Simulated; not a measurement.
Starting structure for the (111) surface of fcc Ir, top plane shifted to the other hollow (bottom of the slab: a bare face, its two planes held).

```yaml
crystal:
  lattice:
    - [2.73720, 0.00000, 0.00000]
    - [-1.36860, 2.37048, 0.00000]
    - [0.00000, 0.00000, 28.00000]
  atoms:
    - { symbol: Ir, position: [0.33333, 0.66667, 0.29153] }
    - { symbol: Ir, position: [0.66667, 0.33333, 0.37134] }
    - { symbol: Ir, position: [0.00000, 0.00000, 0.45116] }
    - { symbol: Ir, position: [0.33333, 0.66667, 0.53098] }
    - { symbol: Ir, position: [0.66667, 0.33333, 0.61080] }
    - { symbol: Ir, position: [0.33333, 0.66667, 0.70847] }
```

The numbers are results of PBE (plane waves to 420 eV, PAW), not measurements.

Model: 6-atom slab, 11.7 Å thick at the start with caps and adatoms (thin: gaps and levels are the slab's own), 16x16x1 mesh, Fermi-Dirac 0.1 eV, dipole correction, 2 atoms held, the rest relaxed; symmetry of the start imposed; no spin, no spin-orbit, no U. Held atoms (counted from 1): 1, 2.

Question: Which atoms move most when this structure relaxes, how far, and what energy is gained?

Answer: the energy falls by 0.68 eV. In PBE it lies 0.09 eV a 1x1 cell over the lowest computed structure of the same composition (clean 1x1). Moves over a fifth of the largest (Å, atoms counted from 1):

```json
[
 {"atom": "Ir6", "Δx": "0.00", "Δy": "0.00", "Δz": "-0.54"}
]
```

Path of the relaxation:

```tsv
step	E − E_final (eV)	largest force component (eV/Å)
1	0.677	1.665
2	0.226	1.427
3	0.053	0.693
4	0.000	0.018
5	0.000	0.017
```
